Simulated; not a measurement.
# Ladder of methods for the volume per atom of chalcopyrite LiInTe2

Reference value: 31.88 Å³/atom (measured, temperature not stated, not corrected to a static lattice, from a published cell, pressure not stated; as tabulated in Ma and Brik (2014), arXiv:1410.7489).

### Question
Put these levels in order of the volume per atom that they give for chalcopyrite LiInTe2, smallest first: BLYP, RPBE, rVV10, revPBE, r²SCAN+rVV10.

### Answer
r²SCAN+rVV10 (32.66 Å³/atom), rVV10 (33.70 Å³/atom), revPBE (35.42 Å³/atom), RPBE (35.76 Å³/atom), BLYP (36.24 Å³/atom)

Differences against the reference: BLYP +13.7 %, revPBE +11.1 %, RPBE +12.2 %, rVV10 +5.7 %, r²SCAN+rVV10 +2.4 %.

The reference isn't brought to a static lattice, while the calculations are for one, so the differences are not the levels' errors alone. A static lattice is as a rule a little smaller than the measured one.  revPBE, BLYP, RPBE: the cell is over a tenth larger than the published one, though the structure stayed chalcopyrite; these functionals are known to make lattices of heavy elements too large. Cutoffs differ between the levels. The program's density-functional and Hartree–Fock values are scalar-relativistic unless marked +SOC, with PAW data made under PBE.

Differences are worked out from the printed values.
